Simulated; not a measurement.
# Harmonic thermodynamics of CdSe in the zinc blende structure

Per mole of formula units at the relaxed static volume; finite displacements on a 6×6×6 mesh, r2SCAN functional, plane-wave PAW, k mesh 6×6×6; sums on an interpolated 12×12×12 mesh. The cell was generated from a structure type, relaxed within its symmetry, and need not be the phase found at ambient conditions. Dynamical quadrupoles are not included, which affects long acoustic waves in this non-centrosymmetric crystal. Zero-point energy 4.37 kJ/mol.

```json
[
 {"T (K)": "100", "F_vib (kJ/mol)": "2.66", "S (J/mol/K)": "37.8", "C_V (J/mol/K)": "37.7"},
 {"T (K)": "150", "F_vib (kJ/mol)": "0.34", "S (J/mol/K)": "54.4", "C_V (J/mol/K)": "43.6"},
 {"T (K)": "200", "F_vib (kJ/mol)": "-2.72", "S (J/mol/K)": "67.4", "C_V (J/mol/K)": "46.2"},
 {"T (K)": "250", "F_vib (kJ/mol)": "-6.36", "S (J/mol/K)": "77.8", "C_V (J/mol/K)": "47.4"},
 {"T (K)": "300", "F_vib (kJ/mol)": "___", "S (J/mol/K)": "___", "C_V (J/mol/K)": "___"},
 {"T (K)": "400", "F_vib (kJ/mol)": "-19.85", "S (J/mol/K)": "100.5", "C_V (J/mol/K)": "48.9"},
 {"T (K)": "600", "F_vib (kJ/mol)": "-42.08", "S (J/mol/K)": "120.4", "C_V (J/mol/K)": "49.4"},
 {"T (K)": "800", "F_vib (kJ/mol)": "-67.66", "S (J/mol/K)": "134.7", "C_V (J/mol/K)": "49.6"},
 {"T (K)": "1000", "F_vib (kJ/mol)": "-95.75", "S (J/mol/K)": "145.8", "C_V (J/mol/K)": "49.7"}
]
```

### Question
Some entries are withheld; supply them.

### Answer

- 300, F_vib (kJ/mol): -10.47
- 300, S (J/mol/K): 86.5
- 300, C_V (J/mol/K): 48.2

Whether this phase is the stable one at each condition was not tested.
